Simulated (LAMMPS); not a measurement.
Symmetric tilt boundaries about [1-10] in CoAl (CsCl type) at 0 K, each the lowest of many starting structures.

Computed with classical force field (static), pair style meam, file MoCoNiVFeAlCr_2nn.meam; code LAMMPS.

```csv
rotation (°),energy,Σ,excess volume,plane
38.9,1.21 J/m²,9,0.38 Å,(114)
70.5,0.441 J/m²,3,0.14 Å,(112)
109,0.785 J/m²,3,0.26 Å,(111)
130,1.20 J/m²,11,0.44 Å,(332)
```
